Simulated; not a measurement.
The starting structures come from a database of crystals and need not be the phases stable at ambient conditions.

 Where the default PAW files enter, the runs use the earlier of the program's two default sets.

By PBEsol, the system below comes out a metal.

Number of open channels of spin up (imposed ferromagnetic order) at the Fermi level over the two-dimensional zone of Co (Fd-3m, not sure to be the ambient phase, 6 atoms a cell, 11.1 Å³ an atom, -2 GPa at this level), current along the normal of (110), in fractions of the in-plane reciprocal vectors; no spin-orbit coupling.

Calculation: PBEsol (plane waves, PAW).

```
|66666622222222266666|
|66662262222222622666|
|66266640400040466626|
|66268824444444288626|
|62888664444444668882|
|28486664444444666848|
|99866664444444666689|
|28486664444444666848|
|62888664444444668882|
|66268824444444288626|
|66266640400040466626|
|66662262222222622666|
|66666622222222266666|
|66666662222222666666|
```
Scale: ten equal steps from 1 (start of '0') to 6 (end of '9'), in the order '0123456789'; x runs from -0.500 to 0.450, y from -0.500 (bottom) to 0.429 (top).

Question: The cell's area is 29.28 Å². Estimate the mean number of channels and the conductance per area of one spin.

Answer: Mean 3.34 channels, 0 % of the zone closed; G/A = 3.874 × 10⁻⁵ S × 3.34 / 29.28 Å² = 0.44 × 10¹⁵ S/m².
